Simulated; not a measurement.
Start of a relaxation of Y-slab on WSe2 (a run towards one local minimum of the spacing) (WSe2 trigonal-prismatic (1H); layers strained to one cell):

```yaml
crystal:
  lattice:
    - [9.85643, 0.00000, 0.00000]
    - [-4.92822, 8.53592, 0.00000]
    - [0.00000, 0.00000, 32.69000]
  atoms:
    - { symbol: Se, position: [0.22222, 0.11111, 0.27531] }
    - { symbol: Se, position: [0.22222, 0.44444, 0.27531] }
    - { symbol: Se, position: [0.22222, 0.77778, 0.27531] }
    - { symbol: Se, position: [0.55556, 0.11111, 0.27531] }
    - { symbol: Se, position: [0.55556, 0.44444, 0.27531] }
    - { symbol: Se, position: [0.55556, 0.77778, 0.27531] }
    - { symbol: Se, position: [0.88889, 0.11111, 0.27531] }
    - { symbol: Se, position: [0.88889, 0.44444, 0.27531] }
    - { symbol: Se, position: [0.88889, 0.77778, 0.27531] }
    - { symbol: W, position: [0.11111, 0.22222, 0.32671] }
    - { symbol: W, position: [0.11111, 0.55556, 0.32671] }
    - { symbol: W, position: [0.11111, 0.88889, 0.32671] }
    - { symbol: W, position: [0.44444, 0.22222, 0.32671] }
    - { symbol: W, position: [0.44444, 0.55556, 0.32671] }
    - { symbol: W, position: [0.44444, 0.88889, 0.32671] }
    - { symbol: W, position: [0.77778, 0.22222, 0.32671] }
    - { symbol: W, position: [0.77778, 0.55556, 0.32671] }
    - { symbol: W, position: [0.77778, 0.88889, 0.32671] }
    - { symbol: Se, position: [0.22222, 0.11111, 0.37810] }
    - { symbol: Se, position: [0.22222, 0.44444, 0.37810] }
    - { symbol: Se, position: [0.22222, 0.77778, 0.37810] }
    - { symbol: Se, position: [0.55556, 0.11111, 0.37810] }
    - { symbol: Se, position: [0.55556, 0.44444, 0.37810] }
    - { symbol: Se, position: [0.55556, 0.77778, 0.37810] }
    - { symbol: Se, position: [0.88889, 0.11111, 0.37810] }
    - { symbol: Se, position: [0.88889, 0.44444, 0.37810] }
    - { symbol: Se, position: [0.88889, 0.77778, 0.37810] }
    - { symbol: Y, position: [0.04762, 0.80952, 0.46681] }
    - { symbol: Y, position: [0.19048, 0.23810, 0.46681] }
    - { symbol: Y, position: [0.33333, 0.66667, 0.46681] }
    - { symbol: Y, position: [0.47619, 0.09524, 0.46681] }
    - { symbol: Y, position: [0.61905, 0.52381, 0.46681] }
    - { symbol: Y, position: [0.76190, 0.95238, 0.46681] }
    - { symbol: Y, position: [0.90476, 0.38095, 0.46681] }
    - { symbol: Y, position: [0.00000, 0.00000, 0.55277] }
    - { symbol: Y, position: [0.14286, 0.42857, 0.55277] }
    - { symbol: Y, position: [0.28571, 0.85714, 0.55277] }
    - { symbol: Y, position: [0.42857, 0.28571, 0.55277] }
    - { symbol: Y, position: [0.57143, 0.71429, 0.55277] }
    - { symbol: Y, position: [0.71429, 0.14286, 0.55277] }
    - { symbol: Y, position: [0.85714, 0.57143, 0.55277] }
    - { symbol: Y, position: [0.04762, 0.80952, 0.63873] }
    - { symbol: Y, position: [0.19048, 0.23810, 0.63873] }
    - { symbol: Y, position: [0.33333, 0.66667, 0.63873] }
    - { symbol: Y, position: [0.47619, 0.09524, 0.63873] }
    - { symbol: Y, position: [0.61905, 0.52381, 0.63873] }
    - { symbol: Y, position: [0.76190, 0.95238, 0.63873] }
    - { symbol: Y, position: [0.90476, 0.38095, 0.63873] }
    - { symbol: Y, position: [0.00000, 0.00000, 0.72469] }
    - { symbol: Y, position: [0.14286, 0.42857, 0.72469] }
    - { symbol: Y, position: [0.28571, 0.85714, 0.72469] }
    - { symbol: Y, position: [0.42857, 0.28571, 0.72469] }
    - { symbol: Y, position: [0.57143, 0.71429, 0.72469] }
    - { symbol: Y, position: [0.71429, 0.14286, 0.72469] }
    - { symbol: Y, position: [0.85714, 0.57143, 0.72469] }
```

Method: PBE+D3(BJ) (plane waves to 420 eV, PAW). No spin–orbit coupling. Its k-point mesh 4×4×1, Fermi–Dirac width 0.05 eV. A dipole correction is on.

Held fixed: the whole cell; x and y of atoms 42, 43, 44, 45, 46, 47, 48, 49, 50, 51, 52, 53, 54, 55 are held; free forces relaxed under 0.02 eV/Å.

Task: What does it relax into, and how much energy is released?

Result: The energy falls by 0.952 eV, and the end has space group P3, which the start had and the run cannot lower; the largest move of an atom within the cell is 0.324 Å (Y49).

```yaml
crystal:
  lattice:
    - [9.85643, 0.00000, 0.00000]
    - [-4.92822, 8.53592, 0.00000]
    - [0.00000, 0.00000, 32.69000]
  atoms:
    - { symbol: Se, position: [0.21881, 0.10702, 0.28203] }
    - { symbol: Se, position: [0.22169, 0.44170, 0.28135] }
    - { symbol: Se, position: [0.22001, 0.77831, 0.28135] }
    - { symbol: Se, position: [0.55664, 0.11046, 0.28056] }
    - { symbol: Se, position: [0.55382, 0.44336, 0.28056] }
    - { symbol: Se, position: [0.55830, 0.77999, 0.28135] }
    - { symbol: Se, position: [0.89298, 0.11180, 0.28203] }
    - { symbol: Se, position: [0.88954, 0.44618, 0.28056] }
    - { symbol: Se, position: [0.88820, 0.78119, 0.28203] }
    - { symbol: W, position: [0.11369, 0.22195, 0.33401] }
    - { symbol: W, position: [0.11166, 0.55516, 0.33214] }
    - { symbol: W, position: [0.10826, 0.88631, 0.33401] }
    - { symbol: W, position: [0.44369, 0.22007, 0.33207] }
    - { symbol: W, position: [0.44484, 0.55650, 0.33214] }
    - { symbol: W, position: [0.44350, 0.88834, 0.33214] }
    - { symbol: W, position: [0.77993, 0.22362, 0.33207] }
    - { symbol: W, position: [0.77638, 0.55631, 0.33207] }
    - { symbol: W, position: [0.77805, 0.89174, 0.33401] }
    - { symbol: Se, position: [0.22668, 0.10720, 0.38729] }
    - { symbol: Se, position: [0.22622, 0.44955, 0.38676] }
    - { symbol: Se, position: [0.22334, 0.77378, 0.38676] }
    - { symbol: Se, position: [0.55983, 0.11098, 0.38389] }
    - { symbol: Se, position: [0.55115, 0.44017, 0.38389] }
    - { symbol: Se, position: [0.55045, 0.77666, 0.38676] }
    - { symbol: Se, position: [0.89280, 0.11948, 0.38729] }
    - { symbol: Se, position: [0.88902, 0.44885, 0.38389] }
    - { symbol: Se, position: [0.88052, 0.77332, 0.38729] }
    - { symbol: Y, position: [0.06169, 0.81654, 0.46074] }
    - { symbol: Y, position: [0.18346, 0.24516, 0.46074] }
    - { symbol: Y, position: [0.33333, 0.66667, 0.46296] }
    - { symbol: Y, position: [0.47284, 0.10660, 0.46625] }
    - { symbol: Y, position: [0.63375, 0.52716, 0.46625] }
    - { symbol: Y, position: [0.75484, 0.93831, 0.46074] }
    - { symbol: Y, position: [0.89340, 0.36625, 0.46625] }
    - { symbol: Y, position: [0.00000, 0.00000, 0.54439] }
    - { symbol: Y, position: [0.14301, 0.43045, 0.54685] }
    - { symbol: Y, position: [0.28745, 0.85699, 0.54685] }
    - { symbol: Y, position: [0.42617, 0.28824, 0.54767] }
    - { symbol: Y, position: [0.56955, 0.71255, 0.54685] }
    - { symbol: Y, position: [0.71176, 0.13793, 0.54767] }
    - { symbol: Y, position: [0.86207, 0.57383, 0.54767] }
    - { symbol: Y, position: [0.04762, 0.80952, 0.63200] }
    - { symbol: Y, position: [0.19048, 0.23810, 0.63200] }
    - { symbol: Y, position: [0.33333, 0.66667, 0.63248] }
    - { symbol: Y, position: [0.47619, 0.09524, 0.63217] }
    - { symbol: Y, position: [0.61905, 0.52381, 0.63217] }
    - { symbol: Y, position: [0.76190, 0.95238, 0.63200] }
    - { symbol: Y, position: [0.90476, 0.38095, 0.63217] }
    - { symbol: Y, position: [0.00000, 0.00000, 0.71476] }
    - { symbol: Y, position: [0.14286, 0.42857, 0.71511] }
    - { symbol: Y, position: [0.28571, 0.85714, 0.71511] }
    - { symbol: Y, position: [0.42857, 0.28571, 0.71493] }
    - { symbol: Y, position: [0.57143, 0.71429, 0.71511] }
    - { symbol: Y, position: [0.71429, 0.14286, 0.71493] }
    - { symbol: Y, position: [0.85714, 0.57143, 0.71493] }
```
